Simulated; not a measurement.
Given:

```
Ru
1.0
    2.47955     0.00000     0.00000
    0.00000     2.47955     0.00000
    0.00000     0.00000     2.47955
Ru
1
Direct
  0.00000   0.00000   0.00000
```

Calculation: PBEsol, rigid bands (plane waves, PAW, scalar-relativistic). Cell: cell and atoms relaxed with PBEsol.

Q: Predict the product ρ₀λ of resistivity and mean free path that follows from the Fermi surface's area.

A: 4.0 ×10⁻¹⁶ Ω·m².

Q: And the Drude plasma energy and the root-mean-square Fermi velocity at 300 K?

A: 9.2 eV; 5.9e5 m/s.

A metal at this level (no band gap); rigid bands, thermally averaged at 300 K, both spins. Spin-orbit coupling is left out. τ is one relaxation time for all states; the product of resistivity and mean free path takes one path for all states instead.

Ru (Pm-3m) is not the form stable at room temperature and pressure; it is a metastable, high-pressure, high- or low-temperature or hypothetical form.
